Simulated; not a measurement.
**Unnamed-code run on Ni (Fm-3m, 1 atom in the cell): self-consistent single point**

Level of theory: PBE, PAW files (plane waves; the unnamed code).

Input:

Unnamed-code input:
```yaml
# Ni
crystal:
  lattice:
    - [0.00000000, 1.74244000, 1.74244000]
    - [1.74244000, 0.00000000, 1.74244000]
    - [1.74244000, 1.74244000, 0.00000000]
  atoms:
    - { symbol: Ni, position_ang: [0.00000000, 0.00000000, 0.00000000], spin: 2.0 }
basis:
  ecutwfc: 420.0 eV
kpoints:
  mp_grid:
    grid: [21, 21, 21]
hamiltonian:
  xc: pbe
  pseudopotentials:
    paw: { folder: ./paw }
    kind: paw
magnetization:
  spin_polarized: true
scf:
  occupations:
    method: fermi_dirac
    width: 0.1 eV
output:
  forces: true
  eigenvalues: true
  stress: true
```

Output, abridged:

```
WARN dft: RAYON_NUM_THREADS=1 ignored (pool sized by the plan → 1); use --threads N
Pseudopotentials: kind: paw
Pseudopotential: Ni, paw, valence charge 18
Crystal: 1 atoms, lattice volume = 10.580 Å³
Basis set: ecut = 420 eV, 181 PW (Γ), exchange–correlation on 36×36×36 points (8 copies of the dense FFT grid, shifted against one another)
Bands: 14, of which v1, the nominal top of the filled ones, is band 9 counted from 1 (8 counted from 0)
Symmetry: 48 space group operations
Space group: Fm-3m (ITA 225), of the structure as read, at distance tolerance 2.2e-5 Å
Magnetic group: BNS 225.116 (UNI 1618), of the structure as read, at distance tolerance 2.2e-5 Å
k-points: 286 of 9261
Initial density: superposition of atomic densities (chi_scale 0.1, normalization cell)
Starting moments: Σ|m| = 2 μB on 1 of 1 site
Initial wavefunctions: pseudopotential atomic-orbital guess
Eigensolver: davidson
Functional: x = pbe(κ = 0.804, μ = 0.2195149727645171), c = pbe(β = 0.06672455060314922)
SCF iter   1: F=—  HF=-5839.269523 eV  |F-HF|=—  |Δ(HF+E_count)|=         —  Δρ=1.91e-1 (↑1.91e-1 ↓8.88e-2)  dr2=7.84e-1  dr2_m=1.83e0  M=0.897 μB ∫|m|=0.959 μB  β_m=0.30  ethr=3.10e-3  ⟨swp⟩=3.4  Hψ=35171  notcnv=0
Mixer restart at iter 1: flushing history
all-band conjugate gradients solve this SCF's bands
preconditioner: auto → none
SCF iter   2: F=—  HF=-5839.050915 eV  |F-HF|=—  |Δ(HF+E_count)|=   2.19e-1  Δρ=1.41e-1 (↑8.82e-2 ↓1.41e-1)  dr2=1.68e-1  dr2_m=1.26e0  M=0.786 μB ∫|m|=0.849 μB  β_m=0.47  ethr=3.10e-3  ⟨swp⟩=2.8  Hψ=17494  notcnv=0  defer=100
SCF iter   3: F=—  HF=-5839.498913 eV  |F-HF|=—  |Δ(HF+E_count)|=   4.48e-1  Δρ=8.05e-2 (↑8.05e-2 ↓5.71e-2)  dr2=3.39e-2  dr2_m=4.56e-1  M=0.752 μB ∫|m|=0.825 μB  β_m=0.70  ethr=9.31e-4  ⟨swp⟩=2.9  Hψ=18125  notcnv=0  defer=100
SCF iter   4: F=—  HF=-5839.756488 eV  |F-HF|=—  |Δ(HF+E_count)|=   2.58e-1  Δρ=2.25e-2 (↑9.79e-3 ↓2.25e-2)  dr2=6.28e-2  dr2_m=4.16e-3  M=0.610 μB ∫|m|=0.697 μB  β_m=0.79  ethr=1.88e-4  ⟨swp⟩=2.0  Hψ=14166  notcnv=0  defer=122
SCF iter   5: F=—  HF=-5839.745218 eV  |F-HF|=—  |Δ(HF+E_count)|=   1.13e-2  Δρ=8.61e-4 (↑8.61e-4 ↓6.44e-4)  dr2=1.02e-4  dr2_m=8.10e-6  M=0.611 μB ∫|m|=0.696 μB  β_m=0.90  ethr=1.88e-4  ⟨swp⟩=2.2  Hψ=13190  notcnv=0  defer=129
SCF iter   6: F=—  HF=-5839.745268 eV  |F-HF|=—  |Δ(HF+E_count)|=   4.97e-5  Δρ=4.60e-4 (↑4.60e-4 ↓4.07e-4)  dr2=4.15e-5  dr2_m=6.26e-7  M=0.611 μB ∫|m|=0.696 μB  β_m=0.95  ethr=5.68e-7  ⟨swp⟩=2.0  Hψ=12049  notcnv=0  defer=125
SCF iter   7: F=—  HF=-5839.745265 eV  |F-HF|=—  |Δ(HF+E_count)|=   2.32e-6  Δρ=1.78e-5 (↑1.78e-5 ↓1.66e-5)  dr2=7.19e-8  dr2_m=4.29e-9  M=0.611 μB ∫|m|=0.695 μB  β_m=0.97  ethr=2.31e-7  ⟨swp⟩=2.3  Hψ=10889  notcnv=0  defer=122
SCF iter   8: F=—  HF=-5839.745265 eV  |F-HF|=—  |Δ(HF+E_count)|=   4.58e-9  Δρ=1.11e-5 (↑1.21e-6 ↓1.11e-5)  dr2=8.14e-9  dr2_m=2.66e-9  M=0.611 μB ∫|m|=0.695 μB  β_m=0.99  ethr=4.00e-10  ⟨swp⟩=2.2  Hψ=12882  notcnv=0  defer=122
SCF iter   9: F=-5839.745265 eV  HF=-5839.745265 eV  |F-HF|=1.09e-11  |Δ(HF+E_count)|=  1.62e-10  Δρ=3.64e-7 (↑2.98e-7 ↓3.64e-7)  dr2=3.04e-12  dr2_m=8.81e-12  M=0.611 μB ∫|m|=0.695 μB  ethr=4.52e-11  ⟨swp⟩=2.7  Hψ=25758  notcnv=0
SCF 1 converged in 9 iterations: F = -5839.745265 eV  dr2 = 3.04e-12
SCF converged after 9 iterations
Magnetization: 0.6113 μB (9.3056 up, 8.6944 down)
Absolute magnetization: 0.6963 μB (∫|ρ↑−ρ↓|, with the PAW one-centre terms)
Spin contamination: 0.0063 ħ² per cell (⟨S²⟩ above its minimum at these occupations)
Per-site moments (μB) at R_I (Å): [(0.6475554643776271, 1.0164751903438176)]
Free energy (F): -5839.745265 eV
Harris-Foulkes:  -5839.745265 eV  (|F-HF|=1.09e-11)
Internal energy: -5839.692944 eV  (E = F + TS)
E sigma→0 (E₀):  -5839.719105 eV
Entropy (-TS):   -0.052321 eV (-52.321 meV/atom)
Fermi energy:    18.580915 eV
--- Per-component energies (eV) ---
  E_band       = -278.001702
  E_kinetic    = 339.864803
  E_local      = -2690.818608  (includes V_loc(G=0)·N_el)
  E_nonlocal   = -117.639831
  E_hartree    = 1467.254139
  E_xc         = -113.141319
  E_vxc        = -146.001882  (∫ρ·V_xc dr)
  E_paw        = -1656.154006  (= ΣΔE_a)
  E_vpaw       = -597.915559  (= ΣTr[D̂ρ^β])
  E_aug_tail   = 0.001049  (compensation charges beyond the density's cutoff)
  E_ewald      = -3069.059172
  E_smearing   = -0.052321  (= −TS)
  E_closure    = -0.000000  (closes the sum)
  Σ components = -5839.745265   (vs F -5839.745265, Δ=0.00e0)
--- Forces (eV/Å), atoms counted from 1 ---
  atom   1  Ni    -0.00000000     0.00000000     0.00000000
  max |Σ_I F_I| component: 2.63e-31 eV/Å
--- Stress (GPa, compression-positive) ---
        6.520839      -0.000000       0.000000
       -0.000000       6.520839       0.000000
       -0.000000      -0.000000       6.520839
  P = ⅓ Tr σ = 6.5208 GPa (65.208 kbar)
  The stress holds the Pulay correction. Without it, at fixed plane waves, as pw.x and ABINIT print it: P = 6.4003 GPa
--- Band table (eV; the first three rows and the last of 572) ---
  k-point 0 ↑: bands = ["-85.1133", "-45.3601", "-45.3601", "-45.3601", "9.2693", "16.0761", "16.0761", "16.0761", "17.2995", "17.2995", "42.3160", "46.4498", "46.4498", "46.4498"]
  k-point 1 ↑: bands = ["-85.1125", "-45.3656", "-45.3609", "-45.3609", "9.3602", "16.0516", "16.0973", "16.0973", "17.2903", "17.2903", "42.0671", "45.1236", "46.2036", "46.2036"]
  k-point 2 ↑: bands = ["-85.1100", "-45.3814", "-45.3632", "-45.3632", "9.6300", "15.9831", "16.1552", "16.1552", "17.2681", "17.2681", "40.8526", "43.7919", "45.6981", "45.6981"]
  k-point 285 ↓: bands = ["-84.2454", "-44.7348", "-44.7226", "-44.6572", "15.0287", "15.8687", "16.0772", "17.7992", "18.9754", "25.8839", "26.9929", "29.1074", "30.2073", "48.4662"]
```

The run converged in 9 iterations.

The starting cell comes from a database of computed structures (which also holds hypothetical and non-ambient phases and stackings), without a prior relaxation at this level. Its lattice was rescaled by a random factor within 2.5 % of one. With one magnetic atom in the cell only a parallel order is possible. With a pressure of about 7 GPa the cell is away from its equilibrium volume at this level. The unnamed code's pressure includes its estimate of the finite-basis (Pulay) stress.
